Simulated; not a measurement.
## Ge (model structure, started from the C6 type, Im-3m, No. 229, 6 atoms in the cell): bulk modulus by level of theory

No measured value is used here.

| level (code) | value (GPa) | cell (Å³/atom) |
|---|---|---|
| LDA | 53.6 | 27.82 |
| PBEsol | 50.5 | 28.64 |
| r²SCAN | 52.7 | 28.63 |

LDA, PBEsol, r²SCAN: the bulk modulus is −V dP/dV from two relaxed cells at ±2 % in volume. Each level is taken at its own relaxed cell. Cutoffs differ between the levels. The program's density-functional and Hartree–Fock values are scalar-relativistic unless marked +SOC, with PAW data made under PBE.

A model structure was made by putting elements into a prototype or built by hand; it is no filed structure, need not be a known phase, and can be a saddle point held by its symmetry.

The program is a code for electronic structure.
